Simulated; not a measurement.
## Pb with two functionals, isotropic strain −5.26 %

Base system: Pb in the fcc (Cu type) structure (space group Fm-3m, No. 225; a = 5.040 Å; relaxed with 0.1 eV smearing).

(Cell as relaxed with PBE.)

Levels (PAW): PBE (420 eV, scalar-relativistic without spin-orbit coupling); PBEsol (420 eV, without spin-orbit coupling).

Each level relaxes its own structure.

```
base                      PBE    PBEsol
-------------------  --------  --------
volume per atom      32.01 Å³  30.03 Å³
lattice parameter a   5.040 Å   4.934 Å
band gap                 zero      zero
```

It is then changed as follows: the cell is scaled by 0.9474 in all directions, atoms relaxed at fixed cell.

```json
[
 {"quantity": "energy relative to the base (free energy F)", "PBE": "+121 meV/atom", "PBEsol": "[?]"},
 {"quantity": "pressure", "PBE": "9.5 GPa", "PBEsol": "[?]"},
 {"quantity": "band gap", "PBE": "zero", "PBEsol": "[?]"}
]
```

Question: Given the PBE results, estimate those of PBEsol.

Answer: 
- energy relative to the base (free energy F), PBEsol: +136 meV/atom
- pressure, PBEsol: 11.4 GPa
- band gap, PBEsol: zero

PBE's energy relative to the base lies 15 meV/atom below PBEsol's; PBE's pressure lies 1.9 GPa below PBEsol's; the two agree on the band gap. Neither level is exact; PBEsol is the comparison here, not a measurement.

No phonon test of stability was made.
